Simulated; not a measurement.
```
SnSr3O
1.0
    5.09135     0.00000     0.00000
    0.00000     5.09135     0.00000
    0.00000     0.00000     5.09135
Sr Sn O
3 1 1
Direct
  0.50000   0.00000   0.50000
  0.00000   0.50000   0.50000
  0.50000   0.50000   0.00000
  0.00000   0.00000   0.00000
  0.50000   0.50000   0.50000
```

Calculation: PBEsol, rigid bands (plane waves, PAW, scalar-relativistic). How the cell was made: cell and atoms relaxed with PBEsol.

Question: Is this a good metal at this level?

Answer: No. No gap is resolved, and few carriers conduct, as in a semimetal or a zero-gap semiconductor. N(E_F) = 0.067 states/eV a cell at 300 K and the Drude plasma energy along the best axis is 0.61 eV, against 9 to 13 eV for Cu, Ag and Al at such levels.

Spin-orbit coupling is left out; it can open or close a small gap.

Formula and space group known from diffraction (Crystallography Open Database), not checked to be the room-temperature form: Sr3SnO (Pm-3m).
